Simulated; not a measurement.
Start of a relaxation of TiSe2 on TaSe2 (TaSe2 trigonal-prismatic (1H); TiSe2 octahedral (1T); facing atoms over hollows or bridges; layers strained to one cell):

```xyz
6
Lattice="3.4374 0.0000 0.0000 -1.7187 2.9769 0.0000 0.0000 0.0000 27.5600" Properties=species:S:1:pos:R:3 pbc="T T T"
Se     1.7187     0.9923     9.0000
Ta     0.0000     1.9846    10.6800
Se     1.7187     0.9923    12.3600
Se     0.0000     1.9846    15.4600
Ti     1.7187     0.9923    17.0100
Se     0.0000     0.0000    18.5600
```

Method: PBE+D3(BJ) (plane waves to 420 eV, PAW). Scalar-relativistic, without spin–orbit coupling; the runs are not spin-polarised. Its k-point mesh 15×15×1, Fermi–Dirac width 0.05 eV. A dipole correction is on.

Held fixed: the whole cell; free forces relaxed under 0.012 eV/Å.

Q: What does it relax into, and how much energy is released?

A: The energy falls by 0.013 eV, and the end has space group P3m1, which the start had and the run cannot lower; the largest move of an atom within the cell is 0.057 Å (Se4).

```xyz
6
Lattice="3.4374 0.0000 0.0000 -1.7187 2.9769 0.0000 0.0000 0.0000 27.5600" Properties=species:S:1:pos:R:3 pbc="T T T"
Se     1.7187     0.9923     9.0270
Ta     0.0000     1.9846    10.7116
Se     1.7187     0.9923    12.3845
Se     0.0000     1.9846    15.4034
Ti     1.7187     0.9923    16.9781
Se     0.0000     0.0000    18.5654
```
